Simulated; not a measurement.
```yaml
crystal:
  lattice:
    - [4.06417, 0.00000, 0.00000]
    - [0.00000, 5.74176, 0.00000]
    - [0.00000, 0.00000, 36.66484]
  atoms:
    - { symbol: Ge, position: [0.00000, 0.99322, 0.00288] }
    - { symbol: Ge, position: [0.50000, 0.24085, 0.99833] }
    - { symbol: Ge, position: [0.50000, 0.46682, 0.05608] }
    - { symbol: Ge, position: [0.00000, 0.71758, 0.05574] }
    - { symbol: Ge, position: [0.00000, 0.97091, 0.11122] }
    - { symbol: Ge, position: [0.50000, 0.22180, 0.11196] }
    - { symbol: Ge, position: [0.50000, 0.47024, 0.16759] }
    - { symbol: Ge, position: [0.00000, 0.72126, 0.16693] }
    - { symbol: Ge, position: [0.00000, 0.97024, 0.22258] }
    - { symbol: Ge, position: [0.50000, 0.22126, 0.22324] }
    - { symbol: Ge, position: [0.50000, 0.47091, 0.27894] }
    - { symbol: Ge, position: [0.00000, 0.72180, 0.27821] }
    - { symbol: Ge, position: [0.00000, 0.96682, 0.33409] }
    - { symbol: Ge, position: [0.50000, 0.21758, 0.33443] }
    - { symbol: Ge, position: [0.50000, 0.49322, 0.38729] }
    - { symbol: Ge, position: [0.00000, 0.74085, 0.39183] }
    - { symbol: Zn, position: [0.00000, 0.00242, 0.44420] }
    - { symbol: Se, position: [0.50000, 0.26454, 0.44629] }
    - { symbol: Zn, position: [0.50000, 0.52616, 0.50163] }
    - { symbol: Se, position: [0.00000, 0.77359, 0.50219] }
    - { symbol: Zn, position: [0.00000, 0.02230, 0.55744] }
    - { symbol: Se, position: [0.50000, 0.27168, 0.55658] }
    - { symbol: Zn, position: [0.50000, 0.52197, 0.61200] }
    - { symbol: Se, position: [0.00000, 0.77132, 0.61248] }
    - { symbol: Zn, position: [0.00000, 0.02194, 0.66769] }
    - { symbol: Se, position: [0.50000, 0.27139, 0.66728] }
    - { symbol: Zn, position: [0.50000, 0.52194, 0.72248] }
    - { symbol: Se, position: [0.00000, 0.77139, 0.72289] }
    - { symbol: Zn, position: [0.00000, 0.02197, 0.77817] }
    - { symbol: Se, position: [0.50000, 0.27132, 0.77769] }
    - { symbol: Zn, position: [0.50000, 0.52230, 0.83272] }
    - { symbol: Se, position: [0.00000, 0.77168, 0.83359] }
    - { symbol: Zn, position: [0.00000, 0.02616, 0.88854] }
    - { symbol: Se, position: [0.50000, 0.27359, 0.88797] }
    - { symbol: Zn, position: [0.50000, 0.50242, 0.94597] }
    - { symbol: Se, position: [0.00000, 0.76454, 0.94388] }
```

Calculation: PBE (plane waves to 420 eV, PAW). Spin–orbit coupling is left out; PBE gaps are too small against experiment. Its k-point mesh 8×6×1, Fermi–Dirac width 0.01 eV.

**Question.** This cell holds two materials in layers. Name them, and give its gap.

**Answer.** A (110) superlattice of 8 layers of Ge and 10 of ZnSe (both in the zinc blende type), in-plane lattice that of GaAs; the cell holds Ge16Zn10Se10; the substrate's cell, relaxed on its own mesh, departs from cubic by 0.1 %.
| Item | Result |
|---|---|
| strain of bulk Ge held on this lattice, in plane and along the normal | -0.24 and -0.34 %, then +0.22 % |
| PBE gap of the superlattice over the mesh and listed points off it | under 0.05 eV |
